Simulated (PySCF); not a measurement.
PySCF 2.14.0, CCSD(T) (frozen core)/def2-svp: Ga(H)2(Cl)(OH2) (O.[Cl][GaH2]), 7 atoms. The geometry is a generated start, not checked to be a minimum at this level.

```json
{
  "basis": "def2-svp",
  "two_electron_scheme": "exact four-centre integrals",
  "frozen_core": "true",
  "mol.max_memory": "7000 MB",
  "mf.init_guess": "minao (default)",
  "mf.DIIS": "CDIIS (default)",
  "mf.diis_space": "8 (default)",
  "mf.conv_tol": "1e-09 (default)",
  "basis functions (reference run)": "84"
}
```

```xyz
7

Ga     0.3447    -0.8760    -0.3544
H      0.9427    -1.5609     0.9020
H      1.3313    -0.2191    -1.3601
Cl    -1.5408    -1.4453    -1.0266
O     -0.2666     1.0082     0.5935
H     -1.1549     1.3623     0.4559
H      0.3436     1.7308     0.7896
```
Charge 0, spin multiplicity 1.

Differences are taken against the run with all virtual orbitals; no run here is proven converged. Each setting ran once; only counts and results are compared.

Settings tried, all else as in the reference:
- FNO threshold = 0.0003
- FNO threshold = 0.003
- FNO threshold = 0.001
- FNO threshold = 3e-05
- FNO threshold = 0.0001

Question: Which settings reproduce the reference to 10 meV/atom in energy?

Answer: Within it: FNO threshold = 3e-05; FNO threshold = 0.0001; FNO threshold = 0.0003; FNO threshold = 0.001. Outside: FNO threshold = 0.003.

```
setting                 frozen orbitals (core included)  energy against the reference
----------------------  -------------------------------  ----------------------------
the reference                                         —                             —
FNO threshold = 3e-05                                20          under 0.001 meV/atom
FNO threshold = 0.0001                               26                +0.38 meV/atom
FNO threshold = 0.0003                               35                 +2.5 meV/atom
FNO threshold = 0.001                                45                 +7.3 meV/atom
FNO threshold = 0.003                                50                  +25 meV/atom
```

Total energies are compared; such shifts often cancel in part in energy differences. The FNO energies hold the MP2 energy of the dropped orbitals. Also tried and not ranked: FNO threshold = 1e-05 (same energy as a listed run); FNO threshold = 1e-06 (same energy as a listed run). The tolerance is a choice made for this comparison.
